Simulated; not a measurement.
## Worked example: self-consistent single point of CoPdO2 (R-3m, 4 atoms in the cell) in the unnamed code

Level of theory: PBE, PAW files (plane waves; the unnamed code).

Input as run:

Unnamed-code input:
```yaml
# CoPdO2
crystal:
  lattice:
    - [1.39632700, 0.80617000, 5.81061300]
    - [-1.39632700, 0.80617000, 5.81061300]
    - [0.00000000, -1.61234000, 5.81061300]
  atoms:
    - { symbol: Co, position_ang: [0.00000000, 0.00000000, 8.71591950], spin: 3.0 }
    - { symbol: Pd, position_ang: [0.00000000, 0.00000000, 0.00000000] }
    - { symbol: O, position_ang: [0.00000000, 0.00000000, 15.47121034] }
    - { symbol: O, position_ang: [-0.00000000, -0.00000000, 1.96062866] }
kpoints:
  mp_grid:
    grid: [9, 9, 9]
hamiltonian:
  xc: pbe
  pseudopotentials:
    paw: { folder: ./paw }
    kind: paw
magnetization:
  spin_polarized: true
scf:
  occupations:
    method: fermi_dirac
    width: 0.1 eV
output:
  forces: true
  eigenvalues: true
  stress: true
```

The program printed (abridged):

```
WARN basis.ecutwfc = 420 eV, the default
WARN dft: RAYON_NUM_THREADS=1 ignored (pool sized by the plan → 1); use --threads N
basis.fft_grid_basis auto: the FFT boxes are laid along the combinations [[1, 0, -1], [0, 1, -1], [0, 0, 1]] of the cell's own vectors, 2.793, 2.793 and 6.030 …
Pseudopotentials: kind: paw
Pseudopotential: Co, paw, valence charge 17
Pseudopotential: Pd, paw, valence charge 18
Pseudopotential: O, paw, valence charge 6
Crystal: 4 atoms, lattice volume = 39.245 Å³
Basis set: ecut = 420 eV, 787 PW (Γ), FFT grids on a1−a3, a2−a3, a3, exchange–correlation on 40×40×90 points (8 copies of the dense FFT grid, shifted against one another)
Bands: 30, of which v1, the nominal top of the filled ones, is band 24 counted from 1 (23 counted from 0)
Symmetry: 12 space group operations
Space group: R-3m (ITA 166), of the structure as read, at distance tolerance 3.4e-5 Å
Magnetic group: BNS 166.97 (UNI 1327), of the structure as read, at distance tolerance 3.4e-5 Å
k-points: 85 of 729
Initial density: superposition of atomic densities (chi_scale 0.1, normalization cell, long waves kept (reshape's long-wave potential 0.29 eV rms))
Starting moments: Σ|m| = 3 μB on 1 of 4 sites
Initial wavefunctions: pseudopotential atomic-orbital guess
Eigensolver: davidson
Functional: x = pbe(κ = 0.804, μ = 0.2195149727645171), c = pbe(β = 0.06672455060314922)
SCF iter   1: F=—  HF=-13231.260697 eV  |F-HF|=—  |Δ(HF+E_count)|=         —  Δρ=2.58e-1 (↑1.30e-1 ↓2.58e-1)  dr2=1.64e1  dr2_m=1.17e1  M=0.251 μB ∫|m|=0.561 μB  β_m=0.30  ethr=3.10e-3  ⟨swp⟩=5.5  Hψ=18175  notcnv=0
Mixer restart at iter 1: flushing history
all-band conjugate gradients solve this SCF's bands
preconditioner: auto → Kerker (q_TF=auto, 2.812 Å⁻¹)
spin=Collinear: Kerker preconditioning applied to the charge; magnetization (m = ρ↑ − ρ↓) channel mixes plain (no charge-response kernel on spin).
SCF iter   2: F=—  HF=-13232.346346 eV  |F-HF|=—  |Δ(HF+E_count)|=    1.09e0  Δρ=1.67e-1 (↑1.33e-1 ↓1.67e-1)  dr2=2.45e0  dr2_m=7.58e0  M=0.077 μB ∫|m|=0.305 μB  β_m=0.61  ethr=3.10e-3  ⟨swp⟩=2.8  Hψ=10871  notcnv=0
SCF iter   3: F=—  HF=-13233.140560 eV  |F-HF|=—  |Δ(HF+E_count)|=   7.94e-1  Δρ=9.43e-2 (↑6.32e-2 ↓9.43e-2)  dr2=1.09e1  dr2_m=1.15e-1  M=0.093 μB ∫|m|=0.157 μB  β_m=0.52  ethr=3.10e-3  ⟨swp⟩=2.6  Hψ=11340  notcnv=0
SCF iter   4: F=—  HF=-13232.205013 eV  |F-HF|=—  |Δ(HF+E_count)|=   9.36e-1  Δρ=1.66e-2 (↑1.06e-2 ↓1.66e-2)  dr2=1.66e-1  dr2_m=2.58e-2  M=-0.002 μB ∫|m|=0.019 μB  β_m=0.54  ethr=3.10e-3  ⟨swp⟩=3.3  Hψ=11879  notcnv=0
SCF iter   5: F=—  HF=-13232.223007 eV  |F-HF|=—  |Δ(HF+E_count)|=   1.80e-2  Δρ=5.16e-3 (↑5.16e-3 ↓4.84e-3)  dr2=7.02e-2  dr2_m=1.07e-3  M=0.000 μB ∫|m|=0.015 μB  β_m=0.77  ethr=3.53e-4  ⟨swp⟩=2.0  Hψ=8123  notcnv=0
SCF iter   6: F=—  HF=-13232.233174 eV  |F-HF|=—  |Δ(HF+E_count)|=   1.02e-2  Δρ=5.45e-3 (↑5.45e-3 ↓2.42e-3)  dr2=1.63e-2  dr2_m=1.11e-3  M=0.001 μB ∫|m|=0.005 μB  β_m=0.88  ethr=1.49e-4  ⟨swp⟩=2.5  Hψ=8516  notcnv=0
SCF iter   7: F=—  HF=-13232.233139 eV  |F-HF|=—  |Δ(HF+E_count)|=   3.47e-5  Δρ=1.84e-3 (↑8.75e-4 ↓1.84e-3)  dr2=2.45e-3  dr2_m=1.09e-4  M=-0.000 μB ∫|m|=0.002 μB  β_m=0.84  ethr=3.46e-5  ⟨swp⟩=2.0  Hψ=6291  notcnv=0
   [... 2 lines left out ...]
SCF iter  10: F=—  HF=-13232.232894 eV  |F-HF|=—  |Δ(HF+E_count)|=   7.41e-6  Δρ=1.18e-4 (↑1.18e-4 ↓8.84e-5)  dr2=2.10e-5  dr2_m=1.17e-6  M=-0.000 μB ∫|m|=0.000 μB  β_m=0.94  ethr=3.50e-7  ⟨swp⟩=1.0  Hψ=5100  notcnv=0
SCF iter  11: F=—  HF=-13232.233221 eV  |F-HF|=—  |Δ(HF+E_count)|=   3.27e-4  Δρ=6.58e-5 (↑2.99e-5 ↓6.58e-5)  dr2=2.94e-6  dr2_m=1.93e-7  M=-0.000 μB ∫|m|=0.000 μB  β_m=0.89  ethr=4.47e-8  ⟨swp⟩=2.3  Hψ=7389  notcnv=0
SCF iter  12: F=—  HF=-13232.233220 eV  |F-HF|=—  |Δ(HF+E_count)|=   6.95e-7  Δρ=1.89e-5 (↑1.89e-5 ↓1.02e-5)  dr2=4.91e-7  dr2_m=1.05e-8  M=-0.000 μB ∫|m|=0.000 μB  β_m=0.94  ethr=6.26e-9  ⟨swp⟩=2.7  Hψ=9063  notcnv=0
SCF iter  13: F=—  HF=-13232.233220 eV  |F-HF|=—  |Δ(HF+E_count)|=   3.24e-8  Δρ=5.49e-6 (↑4.21e-6 ↓5.49e-6)  dr2=6.85e-8  dr2_m=5.50e-10  M=-0.000 μB ∫|m|=0.000 μB  β_m=0.96  ethr=1.05e-9  ⟨swp⟩=2.0  Hψ=5537  notcnv=0
SCF iter  14: F=—  HF=-13232.233220 eV  |F-HF|=—  |Δ(HF+E_count)|=   5.35e-9  Δρ=1.80e-6 (↑1.30e-6 ↓1.80e-6)  dr2=4.80e-9  dr2_m=4.46e-11  M=0.000 μB ∫|m|=0.000 μB  β_m=0.98  ethr=1.46e-10  ⟨swp⟩=2.2  Hψ=6383  notcnv=0
SCF iter  15: F=-13232.233220 eV  HF=-13232.233220 eV  |F-HF|=1.64e-11  |Δ(HF+E_count)|=  2.13e-10  Δρ=2.00e-7 (↑1.96e-7 ↓2.00e-7)  dr2=4.15e-11  dr2_m=2.41e-12  M=0.000 μB ∫|m|=0.000 μB  ethr=1.02e-11  ⟨swp⟩=1.4  Hψ=12924  notcnv=0
SCF 1 converged in 15 iterations: F = -13232.233220 eV  dr2 = 4.15e-11
WARN: the starting moments were not kept: the SCF closed with an absolute magnetisation of 1.6e-6 μB, where they sum to 3 μB in size (1 site) …
SCF converged after 15 iterations
Magnetization: 0.0000 μB (23.5000 up, 23.5000 down)
Absolute magnetization: 0.0000 μB (∫|ρ↑−ρ↓|, with the PAW one-centre terms)
Spin contamination: 0.0000 ħ² per cell (⟨S²⟩ above its minimum at these occupations)
Per-site moments (μB) at R_I (Å): [(4.906835426659912e-7, 0.7708405229002837), (3.525827980441423e-7, 0.808759322249999), (-2.6429888355941505e-7, 0.770840522900284), (-2.642988836846924e-7, 0.7708405229002837)]
Free energy (F): -13232.233220 eV
Harris-Foulkes:  -13232.233220 eV  (|F-HF|=1.64e-11)
Internal energy: -13232.206005 eV  (E = F + TS)
E sigma→0 (E₀):  -13232.219612 eV
Entropy (-TS):   -0.027215 eV (-6.804 meV/atom)
Fermi energy:    16.000626 eV
--- Per-component energies (eV) ---
  E_band       = -454.254814
  E_kinetic    = 1079.938601
  E_local      = -5776.919210  (includes V_loc(G=0)·N_el)
  E_nonlocal   = 912.252109
  E_hartree    = 2436.121821
  E_xc         = -373.745103
  E_vxc        = -476.575930  (∫ρ·V_xc dr)
  E_paw        = -5706.871573  (= ΣΔE_a)
  E_vpaw       = -1065.196069  (= ΣTr[D̂ρ^β])
  E_aug_tail   = 0.001735  (compensation charges beyond the density's cutoff)
  E_ewald      = -5802.984385
  E_smearing   = -0.027215  (= −TS)
  E_closure    = -0.000000  (closes the sum)
  Σ components = -13232.233220   (vs F -13232.233220, Δ=0.00e0)
--- Forces (eV/Å), atoms counted from 1 ---
  atom   1  Co     0.00000000     0.00000000     0.00000000
  atom   2  Pd    -0.00000000     0.00000000     0.00000000
  atom   3  O     -0.00000000    -0.00000000     0.10839153
  atom   4  O      0.00000000     0.00000000    -0.10839153
  max |Σ_I F_I| component: 4.32e-30 eV/Å
--- Stress (GPa, compression-positive) ---
       16.241152       0.000000       0.000000
        0.000000      16.241152      -0.000000
        0.000000      -0.000000      22.192003
  P = ⅓ Tr σ = 18.2248 GPa (182.248 kbar)
  The stress holds the Pulay correction. Without it, at fixed plane waves, as pw.x and ABINIT print it: P = 17.7670 GPa
--- Band table (eV; the first three rows and the last of 170) ---
  k-point 0 ↑: bands = ["-79.6770", "-68.8304", "-42.9811", "-42.9811", "-42.9134", "-34.9497", "-34.2274", "-34.2274", "-5.6849", "-3.5728", "6.7242", "9.3116", "9.3116", "10.3775", "11.6901", "12.8234", "12.8234", "13.0409", "13.0409", "14.0011", [...]
  k-point 1 ↑: bands = ["-79.6759", "-68.8270", "-42.9918", "-42.9835", "-42.9117", "-34.9458", "-34.2587", "-34.2351", "-5.5298", "-3.5668", "6.8909", "8.9686", "9.3912", "10.6124", "11.9401", "12.1660", "12.3887", "12.9356", "13.2975", "13.8123", [...]
  k-point 2 ↑: bands = ["-79.6732", "-68.8184", "-43.0188", "-42.9899", "-42.9074", "-34.9360", "-34.3374", "-34.2546", "-5.1090", "-3.5608", "7.3184", "8.4285", "9.5939", "10.2838", "11.5380", "11.7178", "12.1297", "13.0145", "13.4886", "13.9202", [...]
  k-point 84 ↓: bands = ["-79.6759", "-68.8270", "-42.9918", "-42.9835", "-42.9117", "-34.9459", "-34.2587", "-34.2351", "-5.3407", "-3.8698", "8.1829", "8.7317", "9.5132", "10.2041", "11.0135", "11.4249", "11.8666", "12.9122", "13.2859", "14.0998", [...]
```

The run converged in 15 iterations.

The starting cell comes from a database of computed structures (which also holds hypothetical and non-ambient phases and stackings), without a prior relaxation at this level. Its lattice was rescaled by a random factor within 2.5 % of one. The starting moments vanished: the run ended non-magnetic, which need not be the lowest state. The program warned that a starting moment was not kept. With a pressure of about 18 GPa the cell is away from its equilibrium volume at this level. The unnamed code's pressure includes its estimate of the finite-basis (Pulay) stress.
